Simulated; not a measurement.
The parent structure is SrTe in the rock salt structure (space group Fm-3m, No. 225; a = 6.607 Å). Axes: x, y, z lie along the cube axes.

Computed with plane-wave PAW DFT at the PBEsol level (unnamed code 420 eV), without spin-orbit coupling.

Modification: every lattice vector is stretched by 1.50 %, atoms relaxed at fixed cell.

### Question
Predict the stress tensor and what it implies for the stiffness.

### Answer
Stress of the strained cell less that of the base (GPa, compression positive):
```
  -1.45    0.00    0.00
   0.00   -1.45    0.00
   0.00    0.00   -1.45
```

Then B = −ΔP/(ΔV/V₀) with ΔV/V₀ = 0.0457 gives secant stiffness values (nonlinear terms included at this strain): B ≈ 32 GPa.

As a check, the harmonic strain energy −½ V₀ Δσ:ε is 7.3 meV/atom; the computed energy rise is 7.7 meV/atom.

No phonon test of stability was made.
